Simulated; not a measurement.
Start of a relaxation of (GaSb)16/(InAs)4 zinc blende (001) superlattice on GaSb:

```yaml
crystal:
  lattice:
    - [4.39963, 0.00000, 0.00000]
    - [0.00000, 4.39963, 0.00000]
    - [0.00000, 0.00000, 61.90927]
  atoms:
    - { symbol: Ga, position: [0.00000, 0.00000, 0.00000] }
    - { symbol: Sb, position: [0.50000, 0.00000, 0.02504] }
    - { symbol: Ga, position: [0.50000, 0.50000, 0.05008] }
    - { symbol: Sb, position: [0.00000, 0.50000, 0.07512] }
    - { symbol: Ga, position: [0.00000, 0.00000, 0.10016] }
    - { symbol: Sb, position: [0.50000, 0.00000, 0.12521] }
    - { symbol: Ga, position: [0.50000, 0.50000, 0.15025] }
    - { symbol: Sb, position: [0.00000, 0.50000, 0.17529] }
    - { symbol: Ga, position: [0.00000, 0.00000, 0.20033] }
    - { symbol: Sb, position: [0.50000, 0.00000, 0.22537] }
    - { symbol: Ga, position: [0.50000, 0.50000, 0.25041] }
    - { symbol: Sb, position: [0.00000, 0.50000, 0.27545] }
    - { symbol: Ga, position: [0.00000, 0.00000, 0.30049] }
    - { symbol: Sb, position: [0.50000, 0.00000, 0.32553] }
    - { symbol: Ga, position: [0.50000, 0.50000, 0.35057] }
    - { symbol: Sb, position: [0.00000, 0.50000, 0.37562] }
    - { symbol: Ga, position: [0.00000, 0.00000, 0.40066] }
    - { symbol: Sb, position: [0.50000, 0.00000, 0.42570] }
    - { symbol: Ga, position: [0.50000, 0.50000, 0.45074] }
    - { symbol: Sb, position: [0.00000, 0.50000, 0.47578] }
    - { symbol: Ga, position: [0.00000, 0.00000, 0.50082] }
    - { symbol: Sb, position: [0.50000, 0.00000, 0.52586] }
    - { symbol: Ga, position: [0.50000, 0.50000, 0.55090] }
    - { symbol: Sb, position: [0.00000, 0.50000, 0.57594] }
    - { symbol: Ga, position: [0.00000, 0.00000, 0.60099] }
    - { symbol: Sb, position: [0.50000, 0.00000, 0.62603] }
    - { symbol: Ga, position: [0.50000, 0.50000, 0.65107] }
    - { symbol: Sb, position: [0.00000, 0.50000, 0.67611] }
    - { symbol: Ga, position: [0.00000, 0.00000, 0.70115] }
    - { symbol: Sb, position: [0.50000, 0.00000, 0.72619] }
    - { symbol: Ga, position: [0.50000, 0.50000, 0.75123] }
    - { symbol: Sb, position: [0.00000, 0.50000, 0.77627] }
    - { symbol: In, position: [0.00000, 0.00000, 0.80121] }
    - { symbol: As, position: [0.50000, 0.00000, 0.82605] }
    - { symbol: In, position: [0.50000, 0.50000, 0.85088] }
    - { symbol: As, position: [0.00000, 0.50000, 0.87572] }
    - { symbol: In, position: [0.00000, 0.00000, 0.90055] }
    - { symbol: As, position: [0.50000, 0.00000, 0.92539] }
    - { symbol: In, position: [0.50000, 0.50000, 0.95023] }
    - { symbol: As, position: [0.00000, 0.50000, 0.97506] }
```

All values below come from PBE (plane waves to 420 eV, PAW). Scalar-relativistic, without spin–orbit coupling. Its k-point mesh 7×7×1, Fermi–Dirac width 0.01 eV.

Held fixed: cell quantities a, b, angles; free forces relaxed under 0.02 eV/Å.

Problem. What does it relax into, and how much energy is released?

Solution. The energy falls by 0.237 eV, and the end has space group Pmm2, which the start had and the run cannot lower.

```yaml
crystal:
  lattice:
    - [4.39963, 0.00000, 0.00000]
    - [0.00000, 4.39963, 0.00000]
    - [0.00000, 0.00000, 61.92068]
  atoms:
    - { symbol: Ga, position: [0.00000, 0.00000, 0.99941] }
    - { symbol: Sb, position: [0.50000, 0.00000, 0.02443] }
    - { symbol: Ga, position: [0.50000, 0.50000, 0.04936] }
    - { symbol: Sb, position: [0.00000, 0.50000, 0.07442] }
    - { symbol: Ga, position: [0.00000, 0.00000, 0.09945] }
    - { symbol: Sb, position: [0.50000, 0.00000, 0.12452] }
    - { symbol: Ga, position: [0.50000, 0.50000, 0.14957] }
    - { symbol: Sb, position: [0.00000, 0.50000, 0.17464] }
    - { symbol: Ga, position: [0.00000, 0.00000, 0.19970] }
    - { symbol: Sb, position: [0.50000, 0.00000, 0.22477] }
    - { symbol: Ga, position: [0.50000, 0.50000, 0.24983] }
    - { symbol: Sb, position: [0.00000, 0.50000, 0.27489] }
    - { symbol: Ga, position: [0.00000, 0.00000, 0.29994] }
    - { symbol: Sb, position: [0.50000, 0.00000, 0.32499] }
    - { symbol: Ga, position: [0.50000, 0.50000, 0.35004] }
    - { symbol: Sb, position: [0.00000, 0.50000, 0.37508] }
    - { symbol: Ga, position: [0.00000, 0.00000, 0.40012] }
    - { symbol: Sb, position: [0.50000, 0.00000, 0.42516] }
    - { symbol: Ga, position: [0.50000, 0.50000, 0.45019] }
    - { symbol: Sb, position: [0.00000, 0.50000, 0.47521] }
    - { symbol: Ga, position: [0.00000, 0.00000, 0.50024] }
    - { symbol: Sb, position: [0.50000, 0.00000, 0.52525] }
    - { symbol: Ga, position: [0.50000, 0.50000, 0.55027] }
    - { symbol: Sb, position: [0.00000, 0.50000, 0.57527] }
    - { symbol: Ga, position: [0.00000, 0.00000, 0.60029] }
    - { symbol: Sb, position: [0.50000, 0.00000, 0.62529] }
    - { symbol: Ga, position: [0.50000, 0.50000, 0.65031] }
    - { symbol: Sb, position: [0.00000, 0.50000, 0.67529] }
    - { symbol: Ga, position: [0.00000, 0.00000, 0.70033] }
    - { symbol: Sb, position: [0.50000, 0.00000, 0.72531] }
    - { symbol: Ga, position: [0.50000, 0.50000, 0.75042] }
    - { symbol: Sb, position: [0.00000, 0.50000, 0.77519] }
    - { symbol: In, position: [0.00000, 0.00000, 0.80390] }
    - { symbol: As, position: [0.50000, 0.00000, 0.82867] }
    - { symbol: In, position: [0.50000, 0.50000, 0.85359] }
    - { symbol: As, position: [0.00000, 0.50000, 0.87834] }
    - { symbol: In, position: [0.00000, 0.00000, 0.90318] }
    - { symbol: As, position: [0.50000, 0.00000, 0.92797] }
    - { symbol: In, position: [0.50000, 0.50000, 0.95277] }
    - { symbol: As, position: [0.00000, 0.50000, 0.97784] }
```
